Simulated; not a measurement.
The parent structure is Ga$_{2}$S$_{3}$ (space group P-3m1, No. 164).

```xyz
5
Lattice="3.5372 0.0000 0.0000 -1.7686 3.0633 0.0000 0.0000 0.0000 9.2264" Properties=species:S:1:pos:R:3 pbc="T T T"
Ga     0.0000     2.0422     1.7023
Ga     1.7686     1.0211     7.5241
S      0.0000     0.0000     0.0000
S      0.0000     2.0422     6.3937
S      1.7686     1.0211     2.8328
```

Cartesian axes are those of the cell as printed.

Level of theory: DFT with r2SCAN, PAW potentials and a 500 eV plane-wave cutoff, scalar-relativistic without spin-orbit coupling.

Before the change:

The band gap comes out as 0.71 eV and the electron mass is 0.15, 0.40, 0.87 mₑ. The smallest direct gap comes out as 1.09 eV.

Perturbation: the cell is compressed by 0.77 % along x with no lateral relaxation, atoms relaxed at fixed cell.

**Question.** Estimate the effect on the band gap.

**Answer.** The band gap drops by 0.05 eV to 0.67 eV.

**Question.** How does this affect the electron mass?

**Answer.** The electron mass (principal values) goes from 0.15, 0.40, 0.87 mₑ to 0.15, 0.40, 0.86 mₑ.

**Question.** How does this affect the smallest direct gap?

**Answer.** The smallest direct gap shrinks by 0.01 eV to 1.08 eV.

Effective masses come from finite differences of ±0.01 Å⁻¹. One number stands for values within 4 % of each other. Each relaxation kept the symmetry of its starting cell; stability was not tested. Ga2S3 in this structure type is a model phase that may not exist.
